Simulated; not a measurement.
## Monolayer 1H MoSe2 under +4 % biaxial strain

Calculation: HSE06, at the PBE geometry (plane waves to 420 eV, PAW).

Model: 3-atom slab, 6x6x1 mesh, Fermi-Dirac 0.025 eV, dipole correction, single point; on the structure that PBE left under its start's symmetry; no spin, no spin-orbit, no U.

```json
{
  "gap_of_the_slab_on_its_k_mesh": "1.34 eV",
  "highest_filled_level_below_the_top_vacuum_level": "5.81 eV",
  "cost": "about 3 core-minutes (a rough figure)"
}
```
